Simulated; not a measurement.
Abridged output:

```
Relaxation: its limit of steps is 50 (relax.max_steps)
Pseudopotential: Cs, paw, valence charge 9
Pseudopotential: Sn, paw, valence charge 14
Pseudopotential: I, paw, valence charge 17
Crystal: 5 atoms, lattice volume = 235.551 Å³
Basis set: ecut = 420 eV, 4577 PW (Γ), exchange–correlation on 90×90×90 points (8 copies of the dense FFT grid, shifted against one another)
Bands: 45, of which v1, the nominal top of the filled ones, is band 37 counted from 1 (36 counted from 0)
Symmetry: 16 space group operations
k-points: 40 of 216
Functional: x = pbe(κ = 0.804, μ = 0.2195149727645171), c = pbe(β = 0.06672455060314922)
SCF iter   1: F=—  HF=-34238.410134 eV  |F-HF|=—  |Δ(HF+E_count)|=         —  Δρ=5.78e-4  dr2=8.49e-4  ethr=1.77e-3  ⟨swp⟩=10.2  Hψ=8706  notcnv=0  defer=15
SCF iter   2: F=—  HF=-34238.409652 eV  |F-HF|=—  |Δ(HF+E_count)|=   4.82e-4  Δρ=4.65e-4  dr2=6.36e-4  ethr=1.15e-6  ⟨swp⟩=3.0  Hψ=4425  notcnv=0  defer=44
SCF 1 converged in 8 iterations: F = -34238.409949 eV  dr2 = 5.39e-8
relax step   1: F+E_penalty+E_count = -34238.40994857 eV  Δ(F+E_penalty+E_count) = +0.000e0 eV  max|allowed force component| = 3.282e-29 eV/Å  Δτ_max = 0.0000 Å  P = +0.997 GPa  Ω = 235.551 Å³  fix = [a, b, gamma]  reactions: a +1.543, b +1.543 GPa  (8 SCF iters, dr2 threshold 1.00e-7 eV, accepted)
[... steps on the carried basis left out ...]
relax step   3: F+E_penalty+E_count = -34238.41020220 eV  Δ(F+E_penalty+E_count) = -1.143e-4 eV  max|allowed force component| = 3.361e-29 eV/Å  Δτ_max = 0.0000 Å  P = +1.042 GPa  Ω = 234.885 Å³  energy of the carried Pulay correction = +5.291e-5 eV  fix = [a, b, gamma]  reactions: a +1.563, b +1.563 GPa  (7 SCF iters, dr2 threshold 9.55e-9 eV, accepted)
Crystal: 5 atoms, lattice volume = 234.885 Å³
SCF iter   1: F=—  HF=-34238.410185 eV  |F-HF|=—  |Δ(HF+E_count)|=         —  Δρ=1.78e-6  dr2=3.26e-9  ethr=3.30e-7  ⟨swp⟩=3.4  Hψ=13624  notcnv=0
SCF iter   2: F=—  HF=-34238.410153 eV  |F-HF|=—  |Δ(HF+E_count)|=   3.12e-5  Δρ=1.00e-6  dr2=1.88e-9  ethr=4.40e-12  ⟨swp⟩=4.0  Hψ=5286  notcnv=0
SCF 4 converged in 8 iterations: F = -34238.410153 eV  dr2 = 1.42e-13
SCF converged after 8 iterations
Free energy (F): -34238.410153 eV
Internal energy: -34238.409255 eV  (E = F + TS)
E sigma→0 (E₀):  -34238.409704 eV
Entropy (-TS):   -0.000899 eV (-0.180 meV/atom)
Fermi energy:    5.615044 eV
--- Forces (eV/Å), atoms counted from 1 ---
  atom   1  Cs    -0.00000000     0.00000000     0.00000000
  atom   2  Sn     0.00000000    -0.00000000     0.00000000
  atom   3  I     -0.00000000     0.00000000     0.00000000
  atom   4  I      0.00000000     0.00000000     0.00000000
  atom   5  I      0.00000000     0.00000000     0.00000000
--- Stress (GPa, compression-positive) ---
        1.563233       0.000000       0.000000
        0.000000       1.563233       0.000000
        0.000000       0.000000       0.001160
  P = ⅓ Tr σ = 1.0425 GPa (10.425 kbar)
--- Relaxed structure (3 steps of the walk, 3 accepted, 1 SCFs on fresh bases) ---
  cell:  # Å, volume = 234.8848 Å³
    - [6.0831737858, 0.0, 0.0]
    - [0.0, 6.0831737858, 0.0]
    - [0.0, 0.0, 6.347379196131739]
  atoms:
    - { symbol: Cs, position: [-5.410636501646682e-38, -3.4009714851934355e-38, 0.0] }
    - { symbol: Sn, position: [0.5, 0.5, 0.49999999999999994] }
    - { symbol: I, position: [0.5, -3.091792246178323e-39, 0.49999999999999994] }
    - { symbol: I, position: [2.3188441905078325e-37, 0.5, 0.49999999999999994] }
    - { symbol: I, position: [0.5, 0.5, 0.0] }
```

Problem. What was computed, and what are the main results?

Solution. CsSnI3, 5 atoms in the cell, with the program, PBE, PAW, cutoff 420 eV, spin-orbit coupling left out. The last SCF converged to F = -34238.410153 eV, or -6847.6820 eV per atom, at a pressure of 1.04 GPa. The total energy compares only with runs of the same code, potentials and settings.

Spin-orbit coupling, missing from the scalar runs, can matter with I. The cells carry an imposed strain or load. Whether these cells are dynamically stable was not tested. All final runs are without spin polarisation. The cell was made from CsSnI₃ in the cubic perovskite structure (space group Pm-3m, No. 221) by this change: biaxial strain −3.00 %, plane normal [001], relaxed out of plane. Many cubic perovskites are stable only at high temperature; tilts and polar distortions were not tested.

Keys are those of the program.
